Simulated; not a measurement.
Structures of equal composition on the (111) surface of fcc Ir: a pseudomorphic layer of Ta in the host's stacking; a pseudomorphic layer of Ta in the other hollow. The slabs share one bottom face, and each structure is named by its start. These are constructed structures in small cells; real faces may alloy, dewet or reconstruct in larger ones, and not all known structures of the face are among them. Slabs of about 11 Å, Fermi-Dirac smearing of 0.1 eV. Bottom of the slabs: a bare face, its two planes held. Relaxed from the named starts with such symmetry as they have, on meshes of like density; energies extrapolated to zero smearing; spin only where a row says so; no spin-orbit coupling, no U. Brackets mark spin-polarised runs, whose order is one that fits the cell.

These are PBE (plane waves to 420 eV, PAW) values and carry that method's errors.

**Question.** Order them by energy per 1x1 cell (lowest first) at the level PBE.

**Answer.** a pseudomorphic layer of Ta in the other hollow (0.000 eV), a pseudomorphic layer of Ta in the host's stacking (0.041 eV)
